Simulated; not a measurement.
**Molecules adsorbed on beta-cristobalite SiO2(100) with geminal silanols**

Surface: beta-cristobalite SiO2(100) with geminal silanols, 2x2 cell, lowest Si atoms H-capped and held; cell 10.3 x 10.3 Å; in-plane lattice constant set by hand; about 5 Å thick over the host's atoms, 20 atoms held. Calculation: PBE-D3(BJ) (plane waves to 420 eV, PAW). Energies are static, against the free molecule and the relaxed surface, one molecule a surface cell, each from one prepared geometry; negative means bound. Cells are small and meshes coarse, so shifts of a tenth of an eV are possible. Spin was allowed only where an open shell was expected (on metallic slabs mostly not); no spin-orbit coupling or Hubbard U.

```json
[
 {"molecule": "HF", "D3 part (eV)": "-0.05", "adsorption energy (eV)": "-0.55"},
 {"molecule": "Si2Cl6", "D3 part (eV)": "-0.33", "adsorption energy (eV)": "-0.36"},
 {"molecule": "HCl", "D3 part (eV)": "-0.18", "adsorption energy (eV)": "-0.54"},
 {"molecule": "NbCl5", "D3 part (eV)": "-0.61", "adsorption energy (eV)": "-1.11"},
 {"molecule": "BH3", "D3 part (eV)": "-0.24", "adsorption energy (eV)": "-1.12"},
 {"molecule": "SiF4", "D3 part (eV)": "-0.26", "adsorption energy (eV)": "?"}
]
```

Q: Fit the adsorption energy against its dispersion part for the complete rows, predict the missing entry, and say how much of the binding the dispersion term explains on this surface.

A: Means: D3 part -0.282, adsorption energy -0.736 eV; sum of products of deviations 0.1516, sum of squared deviations of the D3 part 0.1759; slope 0.86, intercept -0.49 eV, scatter 0.27 eV (root mean square). Prediction: 0.86 x (-0.26) + (-0.49) = -0.71 eV; computed: -0.44 eV, a miss of 0.27 eV. The scatter is nearly the spread of the energies (0.32 eV), so the dispersion part explains little of the differences here.

Here BH3 is the monomer; NbCl5 is the monomer. The cristobalite slab is an idealised model of a hydroxylated silica surface, not a relaxed bulk phase.
